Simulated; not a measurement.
The parent structure is PbTiO$_{3}$ in the cubic perovskite structure (space group Pm-3m, No. 221; a = 3.9355 Å). Axes: x, y, z lie along the cube axes.

Calculations: r2SCAN, PAW, 500 eV (no spin-orbit coupling), earlier PAW set.

Base values:

- Smallest direct gap = 1.93 eV
- Hole mass = 0.24 mₑ along k, 0.76 mₑ across (at X)

Now apply this change: the cell is compressed by 1.19 % along z with no lateral relaxation, atoms relaxed at fixed cell.

### Question
How does this affect the energy relative to the base, smallest direct gap, hole mass and stress?

### Answer
The energy goes up by 1.8 meV/atom; the smallest direct gap decreases by 0.07 eV (1.93 eV → 1.86 eV); the hole mass goes from 0.24 mₑ along k, 0.76 mₑ across (at X) to 0.23 mₑ along k, 0.73 mₑ across (at X); the stress (xx, yy, zz, yz, xz, xy; compression positive) comes out as (1.58, 1.58, 4.06, 0.00, 0.00, 0.00) GPa.

Spin-orbit coupling, missing from the scalar runs, can matter with Pb. The cells carry an imposed strain or load. Effective masses come from finite differences of ±0.01 Å⁻¹. Along k means along the line from Γ to the band edge. Stability against distortions was not tested. All final runs are without spin polarisation. Many cubic perovskites are stable only at high temperature; tilts and polar distortions were not tested. This is not the structure that PbTiO3 has at room temperature and ambient pressure.
